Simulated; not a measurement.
LiF (rock salt), cut as cuboid of 4 by 4 by 3 atoms, bare {100} faces

All values below come from PBE (plane waves to 420 eV, PAW).

k-points: zone centre alone; occupations: Fermi-Dirac, 0.020 eV; spin polarisation not allowed. Spin-orbit coupling is left out. The periodic box measures 17.1 by 17.1 by 15.1 Å. The highest empty levels listed lie just below the vacuum level and spread into the vacuum, so their energies depend on the size of this box.

 The relaxation kept the symmetry of its start, so a lower minimum of less symmetry isn't excluded.

Levels round the gap, from the highest filled one. The participation number counts the atoms that a level spreads over, the last column its weight on the outer atoms.

```csv
level,E (eV),participation number,weight
"filled, level 113",___,6,1.00
"filled, level 114",-0.35,6,1.00
"filled, level 115",-0.34,7,0.99
"filled, level 116",-0.29,6,1.00
"filled, level 117",-0.11,6,1.00
"filled, level 118",-0.05,6,1.00
"filled, level 119",-0.04,6,1.00
"filled, level 120",0.00,6,1.00
"empty, level 121",___,28,1.00
"empty, level 122",6.39,15,1.00
"empty, level 123",6.65,25,1.00
"empty, level 124",6.80,25,1.00
"empty, level 125",6.89,12,1.00
"empty, level 126",6.98,27,1.00
"empty, level 127",7.01,34,1.00
"empty, level 128",___,26,1.00
```

### Question
Complete the blanks.

### Answer

- empty, level 121, E (eV): 6.19
- empty, level 128, E (eV): 7.15
- filled, level 113, E (eV): -0.36
